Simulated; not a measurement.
# What uniaxial strain ε_zz = +2.03 % does to SnSe

Consider SnSe in the rock salt structure (space group Fm-3m, No. 225; a = 6.0604 Å). Axes: x, y, z lie along the cube axes.

It is then changed as follows: the cell is stretched by 2.03 % along z with no lateral relaxation, atoms relaxed at fixed cell.

The values are results of PBE/PAW, spin-orbit coupling left out, earlier PAW set, not measurements. Settings: 9×9×9 k-points, 0.05 eV Fermi–Dirac smearing.

```csv
quantity,base,changed,shift
volume per atom,27.82 Å³,28.39 Å³,+0.565 Å³
energy relative to the base (free energy F),0 meV/atom,+4.0 meV/atom,+4.0 meV/atom
"pressure (mean of the normal stresses, compression positive)",0.0 GPa,-0.9 GPa,-0.9 GPa
band gap (uncertain: the Fermi level lies in a band; the changed cell),zero,0.08 eV,–
"stress (xx, yy, zz, yz, xz, xy; compression positive) (rough)",–,"(-0.2, -0.2, -2.2, 0.0, 0.0, 0.0) GPa",–
```

Without a gap, meshes like the base's 9×9×9 leave anisotropic stresses uncertain by several tenths of a GPa, and small strain energies with them. Stability against distortions was not tested. The final runs are not spin-polarised. Gaps under 0.05 eV, about the width of the smearing, are given as zero. A zero or small gap of SnSe can be the functional's error rather than a property of the material.
